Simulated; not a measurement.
## Defect calculation: V_Ir+Rh_Ir in fcc Ir

All values below come from PBE, PAW (plane waves to 420 eV). Details: 32-site cell; 6×6×6 shifted k-points; start: the Ir site; Ir 2.74 Å away; no spin–orbit coupling; energies good to tenths of an eV; the relaxation kept the symmetry of the starting site; relaxed from one start, so a lower configuration may exist.

Neighbours after relaxation, in Å: of the emptied site: Rh 2.71, Ir 2.72, Ir 2.72, Ir 2.72, Ir 2.72, Ir 2.72, Ir 2.72, Ir 2.73 (the shell may go on); of the Rh atom: Ir 2.73, Ir 2.73, Ir 2.73, Ir 2.73, Ir 2.74, Ir 2.74, Ir 2.75, Ir 2.75 (the shell may go on).

Formation energies E_f are those of the neutral cell. Chemical conditions: host crystal and elements as references (Δμ(Ir) = 0.00 eV, Δμ(Rh) = 0.00 eV; Rh taken from its element, since no compound that bounds it was computed at this level; only phases computed here count, gases as isolated molecules at 0 K). Reference phases: Ir: fcc Ir, Rh: fcc Rh.

The name describes the start; the neighbours show where the atoms ended.

| charge | moment (μB) | point group | largest move off a lattice site (Å) | E_f, host crystal and elements as references (eV) |
|---|---|---|---|---|
| 0 | not spin-polarised | C2v | 0.03 | 1.55 |

Point groups are those of the whole cell at tolerances of 0.03 and 0.1 Å ("near" where only the looser one holds); none is given for unsettled states.

All states together cost about 40 core-minutes (a rough figure).
